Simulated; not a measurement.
Pd, point defects

The reference is a 12-atom supercell of Pd in the fcc (Cu type) structure (space group Fm-3m, No. 225; a = 3.943 Å) at its relaxed geometry.

One neutral defect a cell, atoms relaxed at fixed cell.

Method: Kohn–Sham DFT with the PBE functional, run with PAW and 420 eV plane waves, no spin-orbit coupling.

| case | largest displacement of a host atom from its site in the perfect cell | pressure |
|---|---|---|
| perfect supercell | – | 0.1 GPa |
| Pt on a Pd site | (withheld) | 0.2 GPa |
| Pd interstitial (started 1.71 Å from the nearest host atom) | 1.12 Å | 33.2 GPa |
| Li interstitial (started 1.97 Å from the nearest host atom), symmetric start | 0.15 Å | 12.1 GPa |
| Pd vacancy, symmetric start | 0.03 Å | -4.3 GPa |
| Ir on a Pd site | 0.05 Å | -1.3 GPa |

Task: Complete the table.

Result: 
- Pt on a Pd site, largest displacement of a host atom from its site in the perfect cell: 0.02 Å

In so small a cell the defect repeats every few ångströms: this is an ordered compound, not a dilute defect. Defects with a symmetric start kept the site's symmetry and may sit on a saddle; the others started slightly shaken. The final runs are not spin-polarised. Pd lies near a magnetic instability that expansion can trigger; it was not tested.
